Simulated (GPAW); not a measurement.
## A series of runs on CaCl2 (Pnnm, 6 atoms in the cell)

```
CaCl2
1.0
    6.24000     0.00000     0.00000
    0.00000     6.43000     0.00000
    0.00000     0.00000     4.20000
Ca Cl
2 4
Direct
  0.00000   0.00000   0.00000
  0.50000   0.50000   0.50000
  0.27500   0.32500   0.00000
  0.72500   0.67500   0.00000
  0.77500   0.17500   0.50000
  0.22500   0.82500   0.50000
```

Base run A: LDA (Perdew-Wang 92), GPAW PAW datasets LDA (gpaw-data 1.0.1) (GPAW 25.7.0), self-consistent single point.

Its settings: mode = pw; ecut = 550 eV; xc = LDA; kpts = 3 3 5; mesh shift (steps) = 0.5 0.5 0.5; occupations.name = methfessel-paxton; occupations.width = 0.2 eV; occupations.order = 0; nbands = -12; convergence.forces = 0.001 eV/Å; symmetry.symmorphic = false; symmetry.tolerance = 0.0005; maxiter = 100.

The starting cell comes from a database of published, mostly measured structures (it also holds non-ambient and calculated ones), without a prior relaxation at this level.

A dash stands where there is no value to compare (another energy zero or no entropy term, no result, no spin, no clean gap, or a mesh too coarse for one). 

Run A gave: pressure (GPa) -2.72; largest force (eV/Å) 0.214.

Runs:
- B: xc: LDA → M06-L; nbands: -12 → -6; convergence.bands: default → -4; potentials: GPAW PAW datasets PBE (gpaw-data 1.0.1) [M06-L]
- C: xc: LDA → SCAN; nbands: -12 → -6; convergence.bands: default → -4; potentials: GPAW PAW datasets PBE (gpaw-data 1.0.1) [SCAN]
- D: xc: LDA → MGGA_X_R2SCAN+MGGA_C_R2SCAN; nbands: -12 → -6; convergence.bands: default → -4; potentials: GPAW PAW datasets PBE (gpaw-data 1.0.1) [r2SCAN]
- E: xc: LDA → vdW-DF (libvdwxc); nbands: -12 → -6; convergence.bands: default → -4; potentials: GPAW PAW datasets revPBE (gpaw-data 1.0.1) [vdW-DF]
- F: xc: LDA → vdW-DF2 (libvdwxc); nbands: -12 → -6; convergence.bands: default → -4; potentials: GPAW PAW datasets PBE (gpaw-data 1.0.1) [vdW-DF2]
- G: xc: LDA → vdW-DF-cx (libvdwxc); nbands: -12 → -6; convergence.bands: default → -4; potentials: GPAW PAW datasets PBE (gpaw-data 1.0.1) [vdW-DF-cx]
- H: xc: LDA → optB88-vdW (libvdwxc); nbands: -12 → -6; convergence.bands: default → -4; potentials: GPAW PAW datasets PBE (gpaw-data 1.0.1) [optB88-vdW]

Problem. What does run H change against A?

Solution. The pressure goes from -2.72 to -0.25 GPa and the largest force goes from 0.214 to 0.154 eV/Å.

Problem. What does run B change against A?

Solution. The pressure goes from -2.72 to -0.08 GPa and the largest force goes from 0.214 to 0.178 eV/Å.

```csv
run,pressure (GPa),largest force (eV/Å),gap on the mesh (eV)
A,-2.72,0.214,–
B,-0.08,0.178,6.523
C,-0.35,0.186,6.308
D,0.02,0.172,6.325
E,1.98,0.129,5.803
F,1.59,0.124,5.600
G,-0.39,0.172,5.752
H,-0.25,0.154,5.673
```

Left out of this page: 2 runs of the series held back from this collection.
